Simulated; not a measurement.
In a free zigzag chain of I atoms, two spin-degenerate bands meet at the Fermi level right at the zone edge, one reaching it from below and the other from above. No other band reaches the Fermi level.

Computed with PBE (plane waves to 420 eV, PAW). Mesh 1×1×62. No spin polarisation, so a magnetic state wasn't tested. Isolated but for its images some 11 Å away. A hypothetical model. Symmetry and one short period hold its shape; lower forms weren't sought. Pairing along the axis, which can open a gap, is among the distortions not tried. Values not marked SOC lack spin–orbit coupling.

Task: What are the conductance and the two-terminal resistance of a perfect, endless piece?

Result: Followed through the zone edge, the two bands cross there, one with positive and one with negative velocity, so for each spin they give one mode in each direction. Counting spin there are 2 modes, each carrying e²/h = 38.74 μS. G = 2 × 38.74 = 77.5 μS and R = 1/G = 12.91 kΩ, whatever the length. Scattering by phonons, roughness and contacts can only raise R.
